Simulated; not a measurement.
```xyz
5
Lattice="3.8947 0.0000 0.0000 0.0000 3.8947 0.0000 0.0000 0.0000 3.8947" Properties=species:S:1:pos:R:3 pbc="T T T"
Pb     0.0000     0.0000     0.0000
Ti     1.9473     1.9473     1.9473
O      0.0000     1.9473     1.9473
O      1.9473     1.9473     0.0000
O      1.9473     0.0000     1.9473
```

No spin polarisation.

Method: Kohn–Sham DFT with the PBE functional, run with PAW and 420 eV plane waves, spin-orbit coupling left out. k-mesh 8×8×8 (Γ-centred); smearing 0.05 eV (Fermi–Dirac).

Predict the band gap.

1.58 eV.

What is the computed hole mass?

0.22 mₑ along k, 0.75 mₑ across (at X).

Predict the width of the top valence band.

1.38 eV.

Estimate the pressure.

10.73 GPa.

Spin-orbit coupling, missing from the scalar runs, can matter with Pb. The cells carry an imposed strain or load. Effective masses come from finite differences of ±0.01 Å⁻¹. Along k means along the line from Γ to the band edge. Whether these cells are dynamically stable was not tested. All final runs are without spin polarisation. The cell was made from PbTiO3 in the cubic perovskite structure (space group Pm-3m, No. 221) by this change: isotropic strain −1.81 %. Many cubic perovskites are stable only at high temperature; tilts and polar distortions were not tested. This is not the structure that PbTiO3 has at room temperature and ambient pressure.
